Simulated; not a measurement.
Step 3 of the relaxation of As on the N site in zinc-blende GaN, charge 0: positions (Å) and forces (eV/Å). Method: PBE, PAW (plane waves to 420 eV). 2×2×2 shifted k-points, no spin polarisation. The relaxation began from host sites, with small random moves. Other starts of this defect can end lower.

```
64
Lattice="9.0971 0.0000 0.0000 0.0000 0.0000 -9.0971 0.0000 9.0971 0.0000" Properties=species:S:1:pos:R:3:forces:R:3 pbc="T T T"
Ga     0.0017    -0.0170     0.0033    0.0813    0.0523    0.0045
Ga    -0.1667     2.0948    -2.4511    0.1141    0.0496    0.1561
Ga     2.4585     2.0899     0.1887   -0.0793    0.0835   -0.1644
Ga     2.2880    -0.0071    -2.2774    0.0098   -0.0339    0.0868
As     1.1473     3.4065    -1.1314   -0.0015    0.0329    0.0111
N      1.1464     1.0637    -3.4785    0.0251    0.1769    0.0778
N      3.4890     1.0653    -1.1290   -0.1100    0.1324   -0.0754
N      3.4891     3.4078    -3.4745   -0.1040   -0.0062    0.0585
Ga    -0.1691     4.7249     0.1840    0.1542   -0.1344   -0.1260
Ga     0.0023     6.8250    -2.2749    0.0980    0.0567    0.0182
Ga     2.2883     6.8224     0.0079    0.0027    0.0757   -0.0317
Ga     2.4629     4.7226    -2.4485   -0.1367   -0.0692    0.1557
N      1.1503     7.9572    -1.1343   -0.0655   -0.0521   -0.0258
N      1.1482     5.7523    -3.4758   -0.0770   -0.1702    0.0904
N      3.4923     5.7526    -1.1350   -0.0957   -0.1957    0.0636
N      3.4321     7.9599    -3.4154   -0.0419   -0.0272    0.0012
Ga    -0.0061    -0.0333    -4.5800   -0.0089   -0.1168   -0.0411
Ga     0.0077     2.2684    -6.8086    0.0013   -0.0685   -0.0804
Ga     2.2868     2.2730    -4.5538    0.0068   -0.0967    0.0323
Ga     2.2923    -0.0365    -6.7818    0.0737   -0.0999   -0.0063
N      1.1457     3.4092    -5.6828   -0.0041    0.0084    0.0361
N      1.1444     1.0589    -7.8878   -0.0882    0.1636   -0.0694
N      3.4305     1.1209    -5.6774   -0.0452    0.1203    0.0016
N      3.4891     3.4039    -7.8844   -0.1147    0.0685   -0.0822
Ga     0.0033     4.5457    -4.5507    0.0352    0.0655    0.0293
Ga    -0.0068     6.8536    -6.7851    0.0058    0.0682    0.0634
Ga     2.2941     6.8538    -4.5785    0.0620    0.0733   -0.0397
Ga     2.2871     4.5492    -6.8088    0.0122    0.0185   -0.0694
N      1.1443     7.9559    -5.6808   -0.0343    0.0103    0.0032
N      1.1454     5.7529    -7.8856    0.0191   -0.1387   -0.0976
N      3.4319     5.6971    -5.6894   -0.0468   -0.1270    0.0965
N      3.4293     7.9563    -7.9482   -0.0080   -0.0306    0.0031
Ga     4.5969    -0.0359     0.0156   -0.0580   -0.0605    0.0286
Ga     4.5622     2.2690    -2.2736   -0.0119   -0.0729    0.0537
Ga     6.8321     2.2696     0.0075   -0.0451   -0.0644   -0.0150
Ga     6.7964    -0.0356    -2.2825   -0.0490   -0.0613   -0.0333
N      5.6935     3.4026    -1.1309    0.0480    0.0649   -0.0184
N      5.6876     1.1222    -3.4164    0.0495    0.1067    0.0166
N      7.9014     1.0636    -1.1363    0.1086    0.1413    0.0415
N      7.8978     3.4055    -3.4746    0.1360    0.0697    0.0948
Ga     4.5669     4.5431     0.0105   -0.0751    0.0416   -0.0364
Ga     4.5962     6.8492    -2.2840   -0.0190    0.1248   -0.0015
Ga     6.7984     6.8495     0.0127   -0.1176    0.1058    0.0717
Ga     6.8244     4.5450    -2.2699   -0.0080    0.0175   -0.0053
N      5.6940     7.9574    -1.1339    0.0513   -0.0438   -0.0059
N      5.6994     5.6917    -3.4185    0.0061   -0.1084    0.0710
N      7.9009     5.7518    -1.1319    0.0886   -0.1660   -0.0576
N      7.9573     7.9547    -3.4177    0.0423   -0.0075    0.0408
Ga     4.5610    -0.0068    -4.5473   -0.0082   -0.0364   -0.0090
Ga     4.5950     2.2589    -6.7818   -0.0041   -0.0806    0.0068
Ga     6.7989     2.2605    -4.5772   -0.0991   -0.1129   -0.0512
Ga     6.8286    -0.0053    -6.8195   -0.0467   -0.0299    0.0270
N      5.6960     3.4078    -5.6812   -0.0013    0.0169    0.0253
N      5.6981     1.1252    -7.9482    0.0551    0.0703   -0.0146
N      7.9559     1.1227    -5.6884    0.0658    0.0971    0.0432
N      7.9026     3.4068    -7.8854    0.1035    0.0154   -0.1039
Ga     4.5909     4.5553    -4.5769    0.0376    0.0861   -0.0966
Ga     4.5626     6.8229    -6.8173   -0.0400    0.0863   -0.0100
Ga     6.8273     6.8211    -4.5449   -0.0008    0.0737   -0.0512
Ga     6.7998     4.5550    -6.7843   -0.0721    0.0918    0.0423
N      5.6950     7.9577    -5.6825    0.0228   -0.0140    0.0083
N      5.6878     5.6930    -7.9451    0.0981   -0.1039   -0.0602
N      7.9577     5.6944    -5.6748    0.0466   -0.1035   -0.0412
N      7.9553     7.9592    -7.9477    0.0568   -0.0334   -0.0397
```

The cell's energy here lies 0.026 eV above the relaxed end, reached after 5 steps.
